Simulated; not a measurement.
## Ge: pressure series

Base system: Ge in the diamond structure (space group Fd-3m, No. 227).

```yaml
crystal:
  lattice:
    - [0.00000, 2.88084, 2.88084]
    - [2.88084, 0.00000, 2.88084]
    - [2.88084, 2.88084, 0.00000]
  atoms:
    - { symbol: Ge, position: [0.00000, 0.00000, 0.00000] }
    - { symbol: Ge, position: [0.25000, 0.25000, 0.25000] }
```

Cell and atoms are relaxed at each pressure.

Method: plane-wave PAW DFT at the PBE level (unnamed code 420 eV), scalar-relativistic without spin-orbit coupling.

Computed cases, in order: pressure −2 GPa; pressure −1 GPa; 0 GPa (base); pressure 0.9 GPa; pressure 2.1 GPa; pressure 4.5 GPa; pressure 9 GPa; pressure 15 GPa; pressure 22.5 GPa; pressure 30 GPa.

### Question
Between which two neighbouring cases does the band gap open or close?

### Answer
Between pressure 2.1 GPa (zero) and pressure 4.5 GPa (0.13 eV). The whole series: pressure −2 GPa: zero; pressure −1 GPa: zero; 0 GPa (base): zero; pressure 0.9 GPa: zero; pressure 2.1 GPa: zero; pressure 4.5 GPa: 0.13 eV; pressure 9 GPa: 0.37 eV; pressure 15 GPa: 0.38 eV; pressure 22.5 GPa: 0.28 eV; pressure 30 GPa: 0.19 eV.

Load acts through the strain it causes; cell and atoms are relaxed under it. Whether these cells are dynamically stable was not tested. Measured, Ge leaves this structure (for the β-tin structure) near 10.6 GPa (room temperature; as listed in arXiv:1906.07825). The zero or small gap of Ge can change with the level of theory.
